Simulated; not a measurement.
Take KNbO3 in the cubic perovskite structure (space group Pm-3m, No. 221; a = 3.986 Å) as the base. Axes: x, y, z lie along the cube axes.

One thing is altered: uniaxial strain ε_yy = −5.80 %, all other strain components held at zero; the atoms relax in the strained cell.

Levels (PAW): PBEsol (420 eV, no spin-orbit coupling); r2SCAN (500 eV, no spin-orbit coupling).

The geometry is relaxed with PBEsol.

| Quantity | Result |
|---|---|
| PBEsol pressure | 14.49 GPa |
| PBEsol smallest direct gap | 2.15 eV |
| PBEsol lowest conduction level above the VBM at special points | Γ 1.55 eV; X 1.73 eV; Z 1.76 eV; M 4.33 eV |

Question: How does going to r2SCAN change the pressure, smallest direct gap and lowest conduction level above the VBM at special points?

Answer: The pressure rises by 2.227 GPa (14.49 GPa → 16.71 GPa); the smallest direct gap grows by 0.51 eV (2.15 eV → 2.66 eV); the lowest conduction level above the VBM at special points changes from Γ 1.55 eV; X 1.73 eV; Z 1.76 eV; M 4.33 eV to Γ 2.00 eV; X 2.17 eV; Z 2.20 eV; M 4.71 eV.

Single points use the geometry relaxed with PBEsol. Their cutoffs differ, which shifts pressures a little. Whether these cells are dynamically stable was not tested. Many cubic perovskites are stable only at high temperature; tilts and polar distortions were not tested. This is not the structure that KNbO3 has at room temperature and ambient pressure. k-point labels follow each cell's own Brillouin zone.
